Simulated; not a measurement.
Step by step: formation energy of GaSi6P (Pmm2) from the elements

We look at the formation energy of GaSi6P (Pmm2) from the elements. Reaction: P (black phosphorus) + Ga (Cmce) + 6 Si (diamond) → GaSi6P (Pmm2). A negative value means that the right-hand side lies lower. The value is per atom of the solid.

GaSi6P (Pmm2), 8 atoms in the cell; this is a structure built by hand that this text hasn't matched to a measured one. Conventional cell: a = 3.8324 Å, b = 7.6740 Å, c = 5.4282 Å, α = 90.00°, β = 90.00°, γ = 90.00°.

The program with PAW potentials; structures come from PBE+D3(BJ) relaxations, nuclei static, no net charge. The program runs with its default PAW set. Other levels take these structures. The lattices are those relaxed with PBE+D3(BJ), so at other levels the solids can be strained. A dispersion term (D3(BJ), or D4 for r2SCAN) was computed beside these levels and is taken off wherever the name lacks it.

Total energies of the cells in eV, at zero smearing width. They compare only within one column; the weights balance every element.

```csv
cell,atoms,weight,r2SCAN
GaSi6P (Pmm2),8,+4,-8384.48696
P (black phosphorus),4,−1,-3036.47913
Ga (Cmce),4,−1,-15161.07055
Si (diamond),2,−12,-1278.13086
```

r2SCAN: 4 × (-8384.48696) − (-3036.47913) − (-15161.07055) − 12 × (-1278.13086) = -2.828 eV; dividing by 32 atoms gives -0.09 eV/atom.

What follows from the r2SCAN value: A formula unit of GaSi6P has 8 atoms, so it forms with -0.0884 × 8 = -0.707 eV, or -68.2 kJ/mol at 96.485 kJ/mol per eV.
